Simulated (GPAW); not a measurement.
Band structure of CaAs₂Ru₂ (I4/mmm, 5 atoms in the cell).

```
CELL_PARAMETERS angstrom
     -2.10539     2.10539     5.24089
      2.10539    -2.10539     5.24089
      2.10539     2.10539    -5.24089
ATOMIC_POSITIONS crystal
  Ca 0.00000 0.00000 0.00000
  As 0.36594 0.36594 0.00000
  As 0.63406 0.63406 0.00000
  Ru 0.25000 0.75000 0.50000
  Ru 0.75000 0.25000 0.50000
```

Method of the run: PBEsol, GPAW PAW datasets PBEsol (made by gpaw-setup) (plane waves; GPAW).

Settings: mode = pw; ecut = 600 eV; xc = PBEsol; kpts = 6 6 6; mesh shift (steps) = 0 0 0; occupations.name = fermi-dirac; occupations.width = 0.1 eV; nbands = -13; symmetry.symmorphic = false; symmetry.tolerance = 0.0005; maxiter = 100; bandpath_npoints = 40.

The starting cell comes from a database of computed structures (which also holds hypothetical and non-ambient phases and stackings), without a prior relaxation at this level. Its lattice was rescaled by a random factor within 2.5 % of one. Spin polarisation is off.

Levels in eV from the Fermi level, bands 23 to 30:
```csv
point,23,24,25,26,27,28,29,30
Γ,-1.12,-0.42,-0.31,-0.31,0.88,0.88,1.90,2.30
X,-2.32,-1.23,-0.83,-0.79,-0.69,0.48,1.00,1.24
Y,-2.42,-1.26,-0.93,-0.85,-0.04,0.41,1.01,1.45
S,-1.79,-1.78,-1.65,0.33,0.77,0.95,2.54,2.70
Z,-0.41,-0.17,-0.17,0.42,0.88,1.05,2.36,2.68
S1,-1.79,-1.78,-1.65,0.33,0.77,0.95,2.54,2.70
N,-2.01,-2.01,-1.35,-0.68,0.90,1.74,1.94,2.78
P,-2.52,-0.97,-0.97,-0.81,-0.80,0.46,1.14,1.14
Y1,-2.42,-1.26,-0.93,-0.85,-0.04,0.41,1.01,1.45
```

Bands cross the Fermi level along this path, so the cell is metallic at this level.
